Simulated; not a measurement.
Cell and atoms of amorphous In₉Ga₉Zn₉O₃₆H: The frame is taken from the quench, at a set temperature of 300 K (mean kinetic temperature of the stretch 366 K), run with the CHGNet potential and a short-range wall. O atoms were pushed apart under 1.9 Å during the dynamics, to hinder bonds among them. The volume is set by the preparation, not predicted. It is a model cell: composition and starting density were chosen by hand, and all elements were melted together. Formal charges leave 1 electron over. The stretch lasted under a few ps.

```
Ga9In9Zn9HO36
1.0
    9.28391     0.00000     0.00000
    0.00000     9.28391     0.00000
    0.00000     0.00000     9.28391
In Ga Zn O H
9 9 9 36 1
Direct
  0.39516   0.14794   0.91028
  0.86190   0.48128   0.79166
  0.08068   0.76253   0.36114
  0.20714   0.06975   0.51858
  0.22060   0.55096   0.85568
  0.98913   0.42126   0.14846
  0.45910   0.15574   0.27434
  0.30772   0.81262   0.08195
  0.68719   0.28321   0.04747
  0.13451   0.09472   0.17597
  0.87813   0.12257   0.54502
  0.74348   0.64509   0.26164
  0.56773   0.62430   0.94320
  0.43727   0.63556   0.44779
  0.37287   0.38535   0.59908
  0.57648   0.09392   0.64360
  0.04635   0.41995   0.51263
  0.70878   0.78597   0.53025
  0.11424   0.24858   0.82165
  0.89055   0.08332   0.89457
  0.33420   0.45848   0.18790
  0.94009   0.77204   0.02628
  0.80653   0.02001   0.27822
  0.37834   0.81720   0.69612
  0.65777   0.35935   0.43227
  0.07951   0.86733   0.75136
  0.63133   0.93335   0.96441
  0.45065   0.98297   0.10019
  0.66061   0.60231   0.42832
  0.27158   0.03626   0.30961
  0.00516   0.52882   0.35259
  0.15708   0.84598   0.56844
  0.29439   0.70743   0.29734
  0.06656   0.47895   0.69507
  0.22913   0.77259   0.86107
  0.66917   0.15116   0.37389
  0.80224   0.67838   0.68522
  0.01305   0.57932   0.99319
  0.37666   0.03873   0.67553
  0.38571   0.58922   0.02957
  0.77724   0.07656   0.07162
  0.83629   0.80807   0.36413
  0.02659   0.09770   0.69001
  0.90199   0.86991   0.85549
  0.86106   0.32532   0.55210
  0.66306   0.45606   0.88290
  0.53187   0.78785   0.85060
  0.07979   0.88148   0.14784
  0.98558   0.09370   0.36708
  0.30299   0.33731   0.80320
  0.16903   0.09231   0.97343
  0.17625   0.30049   0.18781
  0.20063   0.29592   0.51821
  0.92741   0.30775   0.93983
  0.61651   0.13848   0.84077
  0.75324   0.42898   0.21348
  0.36340   0.57853   0.64293
  0.50423   0.80854   0.51532
  0.74032   0.98702   0.59765
  0.42854   0.44431   0.38541
  0.70036   0.71898   0.08784
  0.54211   0.28570   0.59486
  0.46100   0.28787   0.08107
  0.84476   0.74420   0.75943
```

The numbers are results of PBE, scalar-relativistic without spin-orbit coupling (plane waves to 420 eV, PAW), not measurements. Sampling: the zone centre alone; Fermi-Dirac width 0.02 eV; collinear spin, started from a total moment of 1 μB (the moments died out). One k-point is coarse where levels lie close to the Fermi energy, as here: forces can move by some tenths of an eV/Å on a denser mesh.

Q: What static pressure (without the ions' kinetic part) does the frame have on this sampling and cutoff?

A: 1.80 GPa

Q: Predict the force on each atom.

A: 
```
atom     Fx     Fy     Fz
----  -----  -----  -----
In1   -0.91  -0.21   0.27
In2    0.09  -0.38  -0.39
In3    0.13   0.04   0.35
In4   -0.93  -0.22   0.79
In5    0.26  -0.17  -0.53
In6   -0.36  -0.69   0.44
In7    0.33  -0.80  -0.60
In8   -0.42  -0.13   0.44
In9   -0.01   1.12  -1.04
Ga10  -0.52   0.33  -0.23
Ga11   1.23   0.97  -0.29
Ga12   0.53  -1.17  -0.61
Ga13   1.17  -1.23   0.49
Ga14  -0.45   0.45  -0.57
Ga15  -0.95  -0.76   0.04
Ga16  -0.78   0.56   0.31
Ga17  -1.05  -1.02  -1.07
Ga18  -0.18  -0.49   0.90
Zn19  -0.60  -0.31  -0.04
Zn20   0.62  -0.33  -0.42
Zn21   0.24  -0.60   0.59
Zn22   0.03   0.00   0.54
Zn23   0.12  -0.33  -0.59
Zn24   0.30  -0.28   0.03
Zn25   0.98   1.14  -0.22
Zn26  -0.86   0.64   0.45
Zn27   0.03   0.32   0.56
O28    0.87   0.26  -1.03
O29   -0.87  -0.70   1.08
O30    1.03   0.23   0.29
O31    0.43   1.41   0.07
O32    0.11  -0.17  -1.69
O33    0.25  -0.68  -0.11
O34   -0.41   0.95   1.72
O35    0.26   0.65   0.27
O36   -1.34  -0.30  -0.96
O37   -0.08  -0.07  -0.53
O38    0.40   0.13  -0.59
O39    0.72   0.17   0.45
O40   -0.28  -0.11   0.07
O41   -0.20  -0.95   0.82
O42    0.34   0.39  -0.68
O43   -0.31   0.05   0.20
O44   -0.42   0.78   0.00
O45   -0.21   0.18   0.19
O46   -0.69   0.56   0.65
O47    0.21   1.09  -0.40
O48    0.01  -0.48   0.90
O49    0.11  -0.19   0.23
O50    0.11  -0.08   0.28
O51    0.37   0.08  -0.46
O52   -0.60   0.63  -0.14
O53    1.04  -0.06  -0.07
O54   -0.22  -0.89  -0.31
O55    0.06  -1.01   0.50
O56    0.83   0.17  -0.09
O57    0.03   0.46  -0.31
O58    0.59   1.18   0.46
O59   -0.24  -0.30   0.21
O60   -0.16  -0.85  -0.78
O61    0.01   0.41  -0.92
O62    0.17  -0.28  -0.07
O63    0.43  -0.06   1.31
H64   -0.38   0.97  -0.15
```
(forces in eV/Å)
